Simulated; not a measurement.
**Short convergence ladders for NaI (Fm-3m, 2 atoms in the cell)**

```
CELL_PARAMETERS angstrom
      0.00000     3.24471     3.24471
      3.24471     0.00000     3.24471
      3.24471     3.24471     0.00000
ATOMIC_POSITIONS crystal
  Na 0.00000 0.00000 0.00000
  I  0.50000 0.50000 0.50000
```

Base method: LDA (PW92), default PAW files made with PBE (plane waves).

Base settings: basis.ecutwfc = 420 eV; kpoints.mp_grid.grid = 7 7 7; hamiltonian.xc = lda; hamiltonian.pseudopotentials = {kind: paw} (the program's default PAW files); scf.occupations.method = fermi_dirac; scf.occupations.width = 0.01 eV.

The count of work is k-points × plane waves × bands × iterations; it is no time. Core times come from one kind of shared machine, to one figure; runs under 30 s give none.

**Zone-centre phonons against the mesh**

In this ladder: scf.occupations.method = fixed; scf.occupations.width = default; phonons.method = dfpt; phonons.dielectric = true; phonons.rigid_motions = translations.

Frequencies are those of the unrelaxed cell, without the LO-TO term of polar crystals.

Only quantities that move along the ladder and can be compared are tabulated.

| kpoints.mp_grid.grid | highest zone-centre frequency (cm⁻¹) | core time / last (rough) |
|---|---|---|
| 3 3 3 | 93.5 | – |
| 4 4 4 | 94.8 | – |
| 5 5 5 | 95.0 | 0.1 |
| 6 6 6 | 95.1 | 0.2 |
| 8 8 8 | 95.1 | 0.3 |
| 10 10 10 | 95.1 | 0.3 |
| 13 13 13 | 95.1 | 0.5 |
| 16 16 16 | 95.1 | 1 |

Coarsest kpoints.mp_grid.grid that holds the highest zone-centre frequency within 1 cm⁻¹ of the last step, with all finer ones: 4 4 4; the step before is off by 1.6 cm⁻¹.

**The size of the supercell around a displaced atom**

On NaI (Fm-3m, 4 atoms in the cell), and larger cells.

Steps: 2 x 1 x 1 supercell, one I atom moved by 0.02 angstrom along z; 2 x 2 x 1 supercell, one I atom moved by 0.02 angstrom along z; and so on, with the mesh thinned in proportion.

Only quantities that move along the ladder and can be compared are tabulated.

| atoms | largest change of a force by the displacement (eV/Å) | count of work / last | core time / last (rough) |
|---|---|---|---|
| 4 | 0.0201 | 0.11 | 0.09 |
| 8 | 0.0253 | 0.14 | 0.1 |
| 16 | 0.0250 | 0.22 | 0.1 |
| 24 | 0.0258 | 1.0 | 1 |

Smallest size that holds the largest change of a force by the displacement within 0.002 eV/Å of the last step, with all finer ones: 8, at 0.14 of the last step's count of work and about 0.1 of the last step's time; the step before is off by 0.0056 eV/Å.

On the base run: the starting cell has typed, rounded lattice constants, without a prior relaxation at this level. Its lattice was rescaled by up to half a per cent.

Left out of this page: 2 runs of the series stopped by limits of time or memory.

Keys are those of the program.
